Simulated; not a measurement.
Point defect Ga on the Nb site (Ga_Nb) in ferroelectric LiNbO3

Computed with PBE, PAW (plane waves to 420 eV). Cell: 120 sites, 2×2×1; final energies on a 2×2×2 Γ-centred mesh. Site at the start: the Nb site. Energies of charged states are corrected for periodic images (point charge plus alignment at distant sites). Dielectric constants: PBE linear response of the host. Host gap at this level: 3.53 eV. A cell of this size leaves errors of a few tenths of an eV. The semilocal functional narrows the gap, so deep levels can fall outside it. Spin–orbit coupling is left out. Each state is the lowest found from its start.

Formation energies E_f are given with the Fermi level at the valence-band maximum. Chemical conditions: Nb-rich (Δμ(Nb) = -1.00 eV, Δμ(Ga) = -0.070 eV, bounded by LiNbO2 (P6_3/mmc), Nb2O5 (C2/c), NbGa3 (I4/mmm); only phases computed here count, gases as isolated molecules at 0 K); O-rich (Δμ(Nb) = -10.05 eV, Δμ(Ga) = -4.56 eV, bounded by Li2O2 (P6_3/mmc), beta Ga2O3; only phases computed here count, gases as isolated molecules at 0 K). Reference phases: Ga: alpha gallium, Nb: bcc Nb.

Charges from +1 to −2 were run; one beyond them could lie lower near a band edge.

```tsv
charge	moment (μB)	point group	largest move off a lattice site (Å)	image correction with alignment (eV)	E_f, Nb-rich (eV)	E_f, O-rich (eV)	above the lowest spin state (eV)
+1†	3.0	–	0.23	-0.10	–	–	0.00
0	2.0	C3	0.21	0.00	6.90	2.34	0.00
0†	not spin-polarised	–	0.10	0.00	7.21	2.65	0.31
−1	1.0	C1	0.15	0.14	7.20	2.64	0.00
−2	not spin-polarised	C3	0.13	0.32	7.51	2.95	0.00
```

† Not settled in this cell, so no level is drawn from these states. Charge +1: level within 0.1 eV of a band edge or past it. Charge 0 without spin polarisation: lies 0.31 eV above the neutral state with 2 μB, which is the one used for ε(0/−1).

Point groups are those of the whole cell at tolerances of 0.03 and 0.1 Å ("near" where only the looser one holds); none is given for unsettled states.

Starting moments that weren't kept: charge +1 began with 1 μB and ended with 3.0.

Transition levels above the valence-band maximum: ε(0/−1) = 0.30 eV; ε(−1/−2) = 0.30 eV. The two levels coincide far within the error of the cell, so whether charge −1 has a range of stability between 0 and −2 isn't settled here.

Flagged in the runs: a host whose relaxation on this sampling wasn't shown to rest, a strain field that reaches the edge of the cell.

All states together cost around 15 core-hours (rough).
